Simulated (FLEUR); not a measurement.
Input and output of a self-consistent single point for GaN (P6_3mc, 4 atoms in the cell) (FLEUR).

Level of theory: PBE, all-electron FLAPW (FLEUR), scalar-relativistic valence.

The change in words: lattice scaled by 0.98. Reference geometry:
```xyz
4
Lattice="3.1972 0.0000 0.0000 -1.5986 2.7689 0.0000 0.0000 0.0000 5.2070" Properties=species:S:1:pos:R:3 pbc="T T T"
Ga     1.5986     0.9230     3.0784
Ga     0.0000     1.8459     0.4749
N      1.5986     0.9230     5.0445
N      0.0000     1.8459     2.4410
```

Reference input (self-consistent single point, DFT, PBE, all-electron FLAPW (FLEUR), scalar-relativistic valence): Kmax = 4.7 1/bohr; GmaxXC = 18.8 1/bohr; xcFunctional = pbe; jspins = 1; l_soc = F; mode = hist; fermiSmearingEnergy = 0.00183747 Htr; mesh (inpgen div1-3) = 6 6 4; inpgen gamma flag = true; Gmax = 18.8 1/bohr; numbands = 0; maxIterBroyd = 25. This run's input differs from it in these lines:

```diff
@@ -3,6 +3,6 @@
 &input film=f /
-1.0000000000 0.0000000176 0.0000000000
--0.5000000153 0.8660253950 0.0000000000
-0.0000000000 0.0000000000 1.6286126598
-6.0418319064
+1.0000000000 0.0000000125 0.0000000000
+-0.5000000108 0.8660253975 0.0000000000
+0.0000000000 0.0000000000 1.6286126238
+5.9209953991
 1.0 1.0 1.0
@@ -45,5 +45,5 @@
          <bravaisMatrix>
-            <row-1>    6.0418319063999997     0.0000001063362416     0.0000000000000000</row-1>
-            <row-2>   -3.0209160456400284     5.2323798632636622     0.0000000000000000</row-2>
-            <row-3>    0.0000000000000000     0.0000000000000000     9.8398039311466068</row-3>
+            <row-1>    5.9209953990999997     0.0000000740124425     0.0000000000000000</row-1>
+            <row-2>   -2.9604977634967504     5.1277323941012485     0.0000000000000000</row-2>
+            <row-3>    0.0000000000000000     0.0000000000000000     9.6430078524359786</row-3>
          </bravaisMatrix>
```

The program printed (abridged):

```
 Iteration:     1   Distance:      28.07057846 me/bohr^3
 Iteration:     2   Distance:      24.43816275 me/bohr^3
 Iteration:     3   Distance:      10.27766454 me/bohr^3
 Iteration:     4   Distance:       5.65911104 me/bohr^3
 Iteration:     5   Distance:       4.14809269 me/bohr^3
   [... 7 lines left out ...]
 Iteration:    13   Distance:       0.00016518 me/bohr^3
 Iteration:    14   Distance:       0.00014626 me/bohr^3
 Iteration:    15   Distance:       0.00001405 me/bohr^3
 Iteration:    16   Distance:       0.00000416 me/bohr^3
 Reset of history
 Run finished successfully
 Stop message:
   Structural relaxation: new displacements generated

[file out, last iteration]
             iter=     17
[...]
          total density-effective poten   -6.3513665210E+03
          total charge density-energy d   -1.6536539323E+02
 Updated energy parameters for spin:           1
[...]
 fermi energy and band-weighting factors:

[...]
FERMIE:
          first approx. to ef    (T=0)  :   0.296064 htr   (energy of the highest occ. eigenvalue)
          number of occ. states  (T=0)  :        378
          first approx. to seigv (T=0)  :  -2.649058 htr
          sum of weights of occ. states :  18.000000
          sum of semicore charge        :   0.000000 e
FERHIS:  Fermi-Energy by histogram:
          bandgap                     :   0.082566 htr
   [... lines left out ...]
          charge neutrality (T=0)     :   0.000000    (zero if the highest occ. eigenvalue is "entirely" occupied)
 Direct bandgap for spin            1 :    8.2566477442572506E-002  Htr
 ---->    free energy=                     -3997.8108990795 htr
   [... lines left out ...]
      extrapolation for T->0
 ---->    total electron energy=           -3997.8108990795 htr
 ***** TOTAL FORCES ON ATOMS *****
 TOTAL FORCE FOR ATOM TYPE=  1  X= -2.960   Y=  1.709   Z= -3.942
                       FX_TOT= 0.000000 FY_TOT= 0.000000 FZ_TOT= 0.001560
 TOTAL FORCE FOR ATOM TYPE=  2  X= -2.960   Y=  1.709   Z= -0.301
                       FX_TOT= 0.000000 FY_TOT= 0.000000 FZ_TOT=-0.001486
```

The run converged in 16 iterations. FLEUR gives forces in its relaxation mode, with a further iteration, so its stop message speaks of a relaxation. Against the reference run the free energy rises by 44.1 meV/atom, the largest force goes from 0.056 to 0.080 eV/Å and the gap on the mesh goes from 1.828 to 2.247 eV.

The starting cell comes from a database of published, mostly measured structures (it also holds non-ambient and calculated ones), without a prior relaxation at this level. For this run, on top of that: lattice scaled by 0.98. Values depend on the basis (sphere radii, cutoffs, local orbitals), which need not be converged.

Cost on one core of a shared machine: roughly 2 min.
